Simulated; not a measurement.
# OH on the 1x1 (0001) surface of hcp Co, ferromagnetic, one in a 1x1 cell, started at the site 'bridge Co-Co (span 2.5 Å)'

Calculation: PBE (plane waves to 420 eV, PAW).

Set-up: 6 atoms, 6.0 Å thick at the start under the adsorbate (thin: gaps and levels are the slab's own); mesh 14x14x1; 0.1 eV smearing; dipole correction on; 2 atoms held, the rest relaxed; no symmetry held; spin-polarised, no spin-orbit, no U, no dispersion correction. At the end it is bonded to 2 Co. In PBE it is, or lies within 0.03 eV of, the lowest of the starts that converged.

| Property | Value |
|---|---|
| adsorption energy against H2O(g) − ½ H2(g) | 0.63 eV |
| work function of the top face | 4.77 eV |
| change of the work function | -0.21 eV |
| change of the step from the bottom to the top vacuum level, against the clean slab | -0.19 eV |
| energy released by relaxation | 0.43 eV |
| height of the binding atom over the mean of the host atoms within 0.3 Å of the top one | 1.534 Å |
| magnetic moment of the cell | 7.04 μB |
| distances from the binding atom to the nearest host atoms (each atom of the cell counted once, at its closest periodic image; the two bonded Co are images of one atom) | Co at 1.98 Å, Co at 3.64 Å, Co at 5.73 Å |
| largest move of a host atom | 0.06 Å |
| cost | about 10 core-minutes (a rough figure) |

A negative adsorption energy means that the adsorbate is more stable on the surface than in its reference.
